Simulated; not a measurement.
A computed series for Mg2Si: pressure series

Take Mg2Si (space group Fm-3m, No. 225; a = 6.3381 Å) as the base.

Cell and atoms are relaxed at each pressure.

Level of theory: Kohn–Sham DFT with the r2SCAN functional, run with PAW and 500 eV plane waves, spin-orbit coupling left out.

Notes on the quantities. enthalpy: H = E + PV relative to the base's energy.

| variant | band gap | shortest interatomic distance | enthalpy |
|---|---|---|---|
| base | 0.45 eV | 5.186 bohr | – |
| pressure −2 GPa | 0.49 eV | 5.251 bohr | -0.27 eV/atom |
| pressure −1 GPa | 0.47 eV | 5.217 bohr | -0.13 eV/atom |
| pressure 3 GPa | 0.39 eV | 5.106 bohr | +0.39 eV/atom |
| pressure 7 GPa | (withheld) | (withheld) | +0.88 eV/atom |
| pressure 15 GPa | 0.20 eV | 4.883 bohr | +1.80 eV/atom |
| pressure 30 GPa | zero | (withheld) | +3.36 eV/atom |
| pressure 50 GPa | zero | 4.542 bohr | +5.23 eV/atom |
| pressure 75 GPa | zero | 4.396 bohr | +7.35 eV/atom |
| pressure 100 GPa | zero | 4.285 bohr | +9.29 eV/atom |

Q: Complete the table.

A: 
- pressure 7 GPa, band gap: 0.32 eV
- pressure 7 GPa, shortest interatomic distance: 5.018 bohr
- pressure 30 GPa, shortest interatomic distance: 4.705 bohr

A case with no gap was solved on a k-mesh chosen for an insulator, which is coarse for it. Load acts through the strain it causes; cell and atoms are relaxed under it. Whether these cells are dynamically stable was not tested. No other phases were tried under pressure. All final runs are without spin polarisation. Gaps under 0.05 eV, about the width of the smearing, are given as zero. The zero or small gap of Mg2Si under pressure 15 GPa, Mg2Si under pressure 30 GPa and Mg2Si under pressure 50 GPa can change with the level of theory.
